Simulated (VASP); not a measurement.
**BN: energy against strain**

BN (layered hexagonal, P6_3/mmc, 9.272 Å³/atom in the unstrained cell, c along z) under a strain ε along c (axis z), the other axes held. PBEsol in VASP (plane waves, PAW), 600 eV, 18×18×6 Γ-centred mesh, Gaussian smearing 0.05 eV; ions are relaxed, or left where forces stay under 0.02 eV/Å, within the symmetry of each cell.

Here s stands for strain and y for E less E0.

| strain (%) | E less E0 (meV/atom) |
|---|---|
| -3.00 | ? |
| -1.50 | 0.46 |
| -1.00 | 0.28 |
| -0.50 | 0.13 |
| 0.00 | 0.00 |
| 0.50 | -0.11 |
| 1.00 | -0.19 |
| 1.50 | -0.26 |

Fit y of the 7 rows that show it with a parabola. Least squares gives y = 0.000 - 0.2386·s + 0.0448·s². The slope at s = 0 isn't nil: the unstrained cell is shorter along c than the one of lowest energy at this cutoff, so E0 isn't the minimum of the curve. Residuals (row less fit): 0.001, -0.003, -0.001, 0.000, -0.002, 0.004, -0.003; standard error 0.003 (degrees of freedom: 4). Twice the quadratic coefficient over the volume, 2 × 0.0448 meV × 10⁴ × 0.1602 / 9.272 Å³, is the elastic constant C33 = 15.5 ± 0.5 GPa (± standard error of the fit, which holds the terms cut off).

Estimate the missing y (s = -3.00); what did the run itself give?

y = 0.000 - 0.2386 × (-3.0) + 0.0448 × (-3.0)² = 1.119 meV/atom. The calculation gives 1.19 meV/atom, 0.071 meV/atom above the prediction (4.9 % of the range of y in the table). The row lies outside the fitted rows, so this is an extrapolation. The scatter of the fitted rows lies at the last printed digit.

A polynomial of degree 3 through the 12 other runs of the series gives 1.19 there, so most of the miss is curvature that the fit leaves out. For BN: without a dispersion term in the relaxation, distances and binding between the weakly bound layers, chains or molecules are unreliable, and so is what depends on them. Rows are the converged runs of the series near zero and its far end, less any whose ions stayed unrelaxed beside relaxed ones; series whose fitted rows scatter by over a few per cent of the range, as at a crossing or softening among them, aren't shown in this form. Most that stay on the fit to the last digits aren't either.
